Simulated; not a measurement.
# A hop of interstitial Li in rock-salt NaCl, charge state +1

Defect: interstitial Li in rock-salt NaCl, charge state +1. All values below come from PBE, PAW (plane waves to 420 eV).

64-site cell at the relaxed PBE lattice, the Γ point alone, smearing 0.01 eV, spin-restricted, no finite-size correction. No zero-point or tunnelling terms. The charge state is imposed; whether it is stable for some Fermi level was not computed. Sites that were not tried may lie lower.

Barriers: single points on a 2×2×2 k-point mesh shifted by half a step at the bands' geometries.

| Route | Start site over the lowest site run (eV) | Hop (Å) | Forward barrier (eV) | Backward barrier (eV) | Neighbours at the start | Neighbours at the saddle | Saddle order | Forward, on the band's own sampling (eV) |
|---|---|---|---|---|---|---|---|---|
| a direct hop of Li between neighbouring voids, the ions around it giving way | 0.00 | 2.84 | 0.80 | 0.80 | 4 Cl at 2.30; 4 Na at 2.83 Å | 2 Cl at 2.15; Na at 2.69, Na at 2.71 Å | not checked, on a symmetry element | 0.80 |

Paths come from CI-NEB runs.  A band can be held on a symmetry element, so unchecked saddle points there may be too high.
